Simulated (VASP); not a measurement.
# Ir: energy against volume

Ir (fcc, Fm-3m, 14.515 Å³/atom and stress up to 0.14 GPa in the relaxed cell, cube axes along x, y and z) under an equal strain ε along all three axes. PBE in VASP (plane waves, PAW), 480 eV, 20×20×20 Γ-centred mesh, Methfessel-Paxton smearing 0.10 eV.

Here V stands for volume and E for E less E0.

```
volume (Å³/atom)  E less E0 (meV/atom)  pressure (GPa)
----------------  --------------------  --------------
13.662                           62.02           24.65
13.872                           34.14           17.69
14.084                           14.85           11.27
14.299                            3.63            5.34
14.515                            0.00           -0.14
14.734                            3.51           -5.17
14.955                           13.73           -9.80
15.178                           30.23          -14.06
15.404                           52.63          -17.95
15.861                               ?               ?
```

Fit E of the 9 rows that show it with the third-order Birch-Murnaghan form, a cubic in V^(-2/3). With u = V^(-2/3) - 0.168, the rows have u = 0.006981, 0.005210, 0.003468, 0.001745, 0.000056, -0.001613, -0.003256, -0.004874, -0.006473. Least squares gives E = 0.013 - 151.91·u + 1262224·u² + 4580405·u³. Residuals (row less fit): -0.005, 0.009, -0.008, 0.014, -0.008, -0.013, -0.001, 0.022, -0.011; standard error 0.015 (degrees of freedom: 5). Its minimum lies at u = 0.000060, so V0 = (0.168060)^(-3/2) = 14.51. There d²E/du² = 2526000 and d³E/du³ = 2.748e7, so B0 = (4/9) × 14.51^(-7/3) × 2526000 × 0.160218 = 350 GPa (the last factor turns the table's units into GPa).

### Question
Estimate the missing E (V = 15.861); what did the run itself give?

### Answer
u = -0.009591, so E = 0.013 - 151.91 × (-0.009591) + 1262224 × (-0.009591)² + 4580405 × (-0.009591)³ = 113.537 meV/atom. The calculation gives 113.61 meV/atom, 0.073 meV/atom above the prediction (0.1 % of the range of E in the table). The row lies outside the fitted rows, so this is an extrapolation. From the scatter of the fitted rows alone, a prediction at this place has a standard error of 0.062 meV/atom, so the miss is 1.2 times that.

In a metal these values are sensitive to mesh and smearing; energies are taken to zero smearing, stresses follow the free energy. The runs aren't spin-polarised. Spin-orbit coupling is left out, which can shift these values for the heavy elements here. Other structures, which can take over under pressure, weren't tried. The same form fitted to the pressure column gives B0' = 5.2. Rows are the converged runs of the series near zero and its far end; series whose fitted rows scatter by over a few per cent of the range, as at a crossing or softening among them, aren't shown in this form.
